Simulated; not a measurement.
Base system: SnSe2 in the 2H-MoS2 type structure (space group P6_3/mmc, No. 194; a = 3.7694 Å, c = 11.2906 Å; a hypothetical phase, not in the database extracts checked; layered, stacked along the Cartesian z axis; relaxed here to a metal whose layers are drawn together, with Se–Se contacts of 3.09 Å between them, so not an ordinary van der Waals crystal).

All numbers come from PBEsol-D3(BJ)/PAW, scalar-relativistic without spin-orbit coupling, earlier PAW set.

For the base:

The In-plane lattice parameter a is 3.769 Å.

One thing is altered: a free-standing slab of 3 layers (9 atoms, 3 a layer) is cut normal to the stacking axis, with 15 Å of vacuum and the in-plane cell relaxed.

Task: How does this affect the excess energy per area of both faces and in-plane lattice parameter a?

Result: The excess energy per area of both faces (slab less bulk energy over the cell's area: twice a surface energy) amounts to 0.9 J/m² (uncertain by up to 0.1 J/m²); the in-plane lattice parameter a drops by 0.0205 Å, from 3.769 Å to 3.749 Å.

Slab and bulk use different k-meshes, which limits the precision of the excess energy. Whether these cells are dynamically stable was not tested. All final runs are without spin polarisation.
